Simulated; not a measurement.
A run: NiSi with a change (Si → Sn); plane-wave PAW DFT at the PBEsol level (420 eV), scalar-relativistic without spin-orbit coupling.

Input:

Input:
```yaml
crystal:
  lattice:
    - [3.445732364, 0, 0]
    - [0, 3.6144741505, 0]
    - [0, 0, 5.2162502934]
  atoms:
    - { symbol: Sn, position: [0, 0, 0.1796942501] }
    - { symbol: Sn, position: [0.5, 0.5, 0.8203057499] }
    - { symbol: Ni, position: [0, 0, 0.6613972911] }
    - { symbol: Ni, position: [0.5, 0.5, 0.3386027089] }
basis: { ecutwfc: 420, ecutrho_ratio: 4, xc_grid: 2, fft_grid_basis: typed }
kpoints: { mp_grid: { grid: [14, 13, 9] } }
hamiltonian:
  xc: pbesol
  dispersion: none
  pseudopotentials: { kind: paw }
scf: { occupations: { method: fermi_dirac, width: 0.05 }, convergence: { dr2_threshold: 0.0000000004 } }
output: { forces: true, stress: true }
checkpoint: { write: state.ck, write_every: 1000 }
```

Output (explanatory and most iteration lines left out):

```
Pseudopotential: Sn, paw, valence charge 14
Pseudopotential: Ni, paw, valence charge 18
Crystal: 4 atoms, lattice volume = 64.966 Å³
Basis set: ecut = 420 eV, 1271 PW (Γ), exchange–correlation on 48×50×72 points (8 copies of the dense FFT grid, shifted against one another)
Bands: 37, of which v1, the nominal top of the filled ones, is band 32 counted from 1 (31 counted from 0)
Symmetry: 8 space group operations
Space group: Pmmn (ITA 59), of the structure as read, at distance tolerance 4.0e-5 Å
k-points: 280 of 1638
Functional: x = pbesol(κ = 0.804, μ = 0.12345679012345678), c = pbesol(β = 0.046)
SCF iter   1: F=—  HF=-23509.944980 eV  |F-HF|=—  |Δ(HF+E_count)|=         —  Δρ=1.78e-2  dr2=1.34e-1  ethr=1.77e-3  ⟨swp⟩=6.7  Hψ=41617  notcnv=0
SCF iter   2: F=—  HF=-23509.929009 eV  |F-HF|=—  |Δ(HF+E_count)|=   1.60e-2  Δρ=4.82e-3  dr2=1.26e-2  ethr=2.09e-4  ⟨swp⟩=2.0  Hψ=13822  notcnv=0  defer=63
SCF 1 converged in 10 iterations: F = -23509.927126 eV  dr2 = 2.79e-11
SCF converged after 10 iterations
Free energy (F): -23509.927126 eV
Internal energy: -23509.915964 eV  (E = F + TS)
E sigma→0 (E₀):  -23509.921545 eV
Entropy (-TS):   -0.011162 eV (-2.791 meV/atom)
Fermi energy:    15.633726 eV
--- Forces (eV/Å), atoms counted from 1 ---
  atom   1  Sn     0.00000000     0.00000000     0.00004738
  atom   2  Sn     0.00000000     0.00000000    -0.00004738
  atom   3  Ni     0.00000000     0.00000000    -0.00011184
  atom   4  Ni     0.00000000     0.00000000     0.00011184
--- Stress (GPa, compression-positive) ---
        0.002926       0.000000       0.000000
        0.000000      -0.004711       0.000000
        0.000000       0.000000       0.000668
  P = ⅓ Tr σ = -0.0004 GPa (-0.004 kbar)
```

Stability against distortions was not tested. Starting moments died away, wholly or in part, for Si → Sn; another magnetic solution may exist. All final runs are without spin polarisation. The cell was made from NiSi by this change: Si → Sn; the result is a hypothetical phase, not in the database extracts checked.
